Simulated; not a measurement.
# BeS: strain along the normal

BeS (zinc blende, F-43m, 13.793 Å³/atom at rest) under an equal strain ε in the (001) plane with the normal axis free, as in a coherent film. LDA in a plane-wave DFT program (PAW, default set), 420 eV, 12×12×12 Γ-centred mesh, Fermi-Dirac smearing 0.05 eV; ions are relaxed within the symmetry of each cell.

Here s stands for strain and y for normal strain.

```csv
strain (%),normal strain (%)
-1.50,1.21
-1.00,0.81
-0.50,0.40
0.00,0.00
0.50,-0.41
1.00,-0.83
1.50,-1.25
3.00,?
```

**Question.** Using a straight line, estimate the missing y at s = 3.00 from the other rows, showing the fit.

**Answer.** Means: s 0, y -0.010. About the means, the sum of products is -5.7350 and the sum of squares of s is 7.0000; the slope is their ratio. Least squares gives y = -0.010 - 0.8193·s. Residuals (row less fit): -0.009, 0.001, 0.000, 0.010, 0.010, -0.001, -0.011; standard error 0.009 (degrees of freedom: 5). The slope, -0.82 ± 0.00, is the elastic response of the normal axis, −2C12/C11 for this plane. At the withheld row, y = -0.010 - 0.8193 × 3.0 = -2.468%. The calculation gives -2.54%, 0.072% below the prediction (1.9 % of the range of y in the table). The row lies outside the fitted rows, so this is an extrapolation. From the scatter of the fitted rows alone, a prediction at this place has a standard error of 0.014%, so the miss is 5.1 times that.

One order more, fitted to all 13 runs of the series, follows each within 0.01, so the miss is the next term of a smooth law. Rows are the converged runs of the series near zero and its far end; series whose fitted rows scatter by over a few per cent of the range, as at a crossing or softening among them, aren't shown in this form. Most that stay on the fit to the last digits aren't either.
